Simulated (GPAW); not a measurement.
Short convergence ladders for Ti (P6_3/mmc, 2 atoms in the cell)

```
Ti
1.0
    1.46762    -2.54200     0.00000
    1.46762     2.54200     0.00000
    0.00000     0.00000     4.65660
Ti
2
Cartesian
  1.46762   0.84733   1.16415
  1.46762  -0.84733   3.49245
```

Base method: LDA (Perdew-Wang 92), GPAW PAW datasets LDA (gpaw-data 1.0.1) (plane waves; GPAW).

Base settings: mode = pw; ecut = 850 eV; xc = LDA; kpts = 6 6 3; mesh shift (steps) = 0 0 0; occupations.name = fermi-dirac; occupations.width = 0.1 eV; nbands = -10; symmetry.symmorphic = false; symmetry.tolerance = 0.0005.

Core times come from one kind of shared machine, to one figure; runs under 30 s give none.

**Zone-centre phonons against the cutoff**

In this ladder: symmetry.symmorphic = default; symmetry.tolerance = default; convergence.density = 1e-05 e/electron; symmetry.point_group = false; displacement = 0.02 Å.

The mesh stays at the base's, so the ladder's end is converged at best in this setting alone.

Frequencies are those of the unrelaxed cell, without the LO-TO term of polar crystals.

Only quantities that move along the ladder and can be compared are tabulated.

```csv
ecut,highest zone-centre frequency (cm⁻¹),core time / last (rough)
425 eV,150.5,0.2
595 eV,153.9,0.4
850 eV,152.0,0.3
1275 eV,152.1,1
```

Coarsest ecut that holds the highest zone-centre frequency within 1 cm⁻¹ of the last step, with all finer ones: 850 eV, at about 0.3 of the last step's time; the step before is off by 1.7 cm⁻¹.

**The force threshold of a relaxation**

On Ti (P-3m1, 2 atoms in the cell): one atom moved by 0.15 angstrom.

In this ladder: convergence.density = 1e-05 e/electron; optimizer = BFGS.

The mesh stays at the base's, so the ladder's end is converged at best in this setting alone.

Only quantities that move along the ladder and can be compared are tabulated.

```csv
fmax,free energy less the last step's (meV/atom),largest force left (eV/Å),relaxation steps,core time / last (rough)
0.2 eV/Å,1.19,0.1040,2,0.6
0.05 eV/Å,0.10,0.0302,3,–
0.02 eV/Å,0.00,0.0030,4,0.6
0.005 eV/Å,0.00,0.0030,4,0.6
0.001 eV/Å,0.00,0.0000,6,1
```

Coarsest fmax that holds the free energy within 1 meV/atom of the last step, with all finer ones: 0.05 eV/Å; the step before is off by 1.2 meV/atom.

Coarsest fmax that holds the largest force left within 0.02 eV/Å of the last step, with all finer ones: 0.02 eV/Å; the step before is off by 0.030 eV/Å.

On the base run: the starting cell has typed, rounded lattice constants, without a prior relaxation at this level. Its lattice was rescaled by up to half a per cent. Spin polarisation is off. In the base run, with a pressure of about -8 GPa the cell is away from its equilibrium volume at this level. Without a gap this mesh is coarse (it stands for a supercell whose shortest vector is 14 Å).
